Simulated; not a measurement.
For cubic perovskite CsCdF₃, PBE (PAW) gives:

| Quantity | Value |
|---|---|
| lattice constant a | 4.554 Å |
| cohesive energy | 3.43 eV/atom |

Q: What does HSE06 (PAW) give for the same quantities?

A: 
- lattice constant a: 4.507 Å (falls by 1.0 %)
- cohesive energy: 3.34 eV/atom (falls by 0.09 eV/atom)

Changes are worked out from the printed values.

Unless a cell is named, each level is at its own relaxed cell (PBE 18.89, HSE06 18.30 Å³/atom).

Caveats: the relaxation could not lower the start's symmetry, so the cell can be a saddle point above a distorted one (PBE, HSE06). The program's density-functional and Hartree–Fock values are scalar-relativistic unless marked +SOC, with PAW data made under PBE.
